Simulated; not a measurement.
Start of a relaxation of (Pb,Sn)Se alloy cell PbSnSe2 (rock salt start), prepared with a machine-learned potential:

```yaml
crystal:
  lattice:
    - [-0.00011, 6.13615, 6.13573]
    - [6.13566, 0.00023, 6.13539]
    - [6.13565, 6.13580, 0.00024]
  atoms:
    - { symbol: Pb, position: [0.99636, 0.99849, 0.99870] }
    - { symbol: Pb, position: [0.99907, 0.99916, 0.49633] }
    - { symbol: Sn, position: [0.00310, 0.50020, 0.00008] }
    - { symbol: Sn, position: [0.00195, 0.50190, 0.50430] }
    - { symbol: Sn, position: [0.49696, 0.00018, 0.00164] }
    - { symbol: Pb, position: [0.49758, 0.99958, 0.49800] }
    - { symbol: Sn, position: [0.50112, 0.49835, 0.99752] }
    - { symbol: Pb, position: [0.50350, 0.49951, 0.49970] }
    - { symbol: Se, position: [0.25100, 0.25330, 0.25032] }
    - { symbol: Se, position: [0.24832, 0.24980, 0.75449] }
    - { symbol: Se, position: [0.24947, 0.74787, 0.24598] }
    - { symbol: Se, position: [0.24924, 0.74702, 0.74839] }
    - { symbol: Se, position: [0.75388, 0.25388, 0.24830] }
    - { symbol: Se, position: [0.74989, 0.25114, 0.75393] }
    - { symbol: Se, position: [0.74777, 0.74916, 0.24863] }
    - { symbol: Se, position: [0.74650, 0.74750, 0.75079] }
```

The numbers are results of PBE (plane waves to 420 eV, PAW), not measurements. No spin–orbit coupling. Its k-point mesh 4×4×4, Fermi–Dirac width 0.01 eV.

Held fixed: nothing of the cell; free forces relaxed under 0.03 eV/Å.

### Question
What does it relax into, and how much energy is released?

### Answer
The energy falls by 0.038 eV, and the end has space group P1.

```yaml
crystal:
  lattice:
    - [-0.00084, 6.14003, 6.13821]
    - [6.14044, -0.00229, 6.13966]
    - [6.13970, 6.14074, -0.00155]
  atoms:
    - { symbol: Pb, position: [0.99927, 0.99963, 0.99911] }
    - { symbol: Pb, position: [0.99930, 0.99995, 0.49841] }
    - { symbol: Sn, position: [0.00054, 0.49892, 0.00043] }
    - { symbol: Sn, position: [0.00059, 0.50067, 0.50198] }
    - { symbol: Sn, position: [0.49910, 0.00000, 0.00105] }
    - { symbol: Pb, position: [0.49910, 0.99898, 0.49950] }
    - { symbol: Sn, position: [0.50023, 0.49940, 0.99829] }
    - { symbol: Pb, position: [0.50137, 0.49992, 0.49901] }
    - { symbol: Se, position: [0.25046, 0.25437, 0.24346] }
    - { symbol: Se, position: [0.24563, 0.25377, 0.75258] }
    - { symbol: Se, position: [0.25143, 0.74754, 0.24862] }
    - { symbol: Se, position: [0.25057, 0.74374, 0.75567] }
    - { symbol: Se, position: [0.75061, 0.25490, 0.24401] }
    - { symbol: Se, position: [0.74567, 0.25328, 0.75378] }
    - { symbol: Se, position: [0.75111, 0.74842, 0.24683] }
    - { symbol: Se, position: [0.75072, 0.74355, 0.75436] }
```
